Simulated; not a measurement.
## What uniaxial strain ε_zz = +0.50 % does to Cd

Base system: Cd in the hcp (Mg type) structure (space group P6_3/mmc, No. 194; a = 3.029 Å, c = 5.759 Å; relaxed with 0.1 eV smearing). Axes: x lies along a and z along c of the hexagonal cell.

It is then changed as follows: the cell is stretched by 0.50 % along z with no lateral relaxation, atoms relaxed at fixed cell.

Level of theory: PBE/PAW, no spin-orbit coupling. Γ-centred 22×22×10 mesh, Fermi–Dirac width 0.1 eV.

* **Space group**: P6_3/mmc (No. 194) (base P6_3/mmc (No. 194))
* **Shortest interatomic distance**: 302.9 pm (base 302.9 pm)
* **Energy relative to the base (free energy F)**: +0.1 meV/atom
* **Pressure (mean of the normal stresses, compression positive)**: -0.2 GPa (base 0.0 GPa)
* **Band gap**: zero (base zero)
* **Stress (xx, yy, zz, yz, xz, xy; compression positive)**: (-0.1, -0.1, -0.2, 0.0, 0.0, 0.0) GPa

Cost of the whole job for the changed cell (relaxation, final SCF and bands): around 23 core-seconds (rough).

Whether these cells are dynamically stable was not tested.
